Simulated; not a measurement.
For TiCu (P4/nmm, No. 129), LDA (plane waves, PAW) gives:

| Property | Value |
|---|---|
| equilibrium lattice constant a | 3.042 Å |
| lattice parameter c | 5.768 Å |

Task: What does HSE06 (plane waves, PAW) give for the same quantities?

Result: 
- lattice constant a: 3.107 Å (grows by 2.1 %)
- lattice parameter c: 5.905 Å (rises by 2.4 %)

Changes are worked out from the printed values.

Unless a cell is named, each level is at its own relaxed cell (LDA 13.35, HSE06 14.25 Å³/atom).

The crystal itself was run without spin with HSE06; a magnetic state was not tried in these runs.

Caveats: exact exchange on metals is sensitive to the k mesh and can open a false gap (HSE06). The program's density-functional and Hartree–Fock values are scalar-relativistic unless marked +SOC, with PAW data made under PBE.
